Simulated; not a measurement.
Surface energy of the (110) surface of zinc-blende ZnSe in its 1x1 cell (cut with top plane Se + Zn, bottom plane Se + Zn), outermost plane spacing 2.03 Å in the ideal cut, worked from total energies, which count from the potentials' own zero.

Calculation: PBE (plane waves to 420 eV, PAW).

Set-up: 14 atoms, Se7Zn7, 12.2 Å thick at the start; mesh 6x5x1; 0.025 eV smearing; dipole correction on; all atoms relaxed; start symmetry kept, larger cells not searched; no spin, no spin-orbit, no U.

```
quantity                                               value
--------------------------------------------  --------------
slab, Se7Zn7                                  -61525.8429 eV
bulk cell, SeZn, on the slab's in-plane mesh   -8789.5357 eV
area of one face                                   23.253 Å²
```

Question: What surface energy follows, as the mean over the slab's two faces?

Answer: the slab holds N = 7 bulk cells, so E(slab) − N·E(bulk) = 0.907 eV. Divided by 2A = 46.51 Å² this is 19.5 meV/Å², and with 1 eV/Å² = 16.02 J/m², γ = 0.31 J/m².
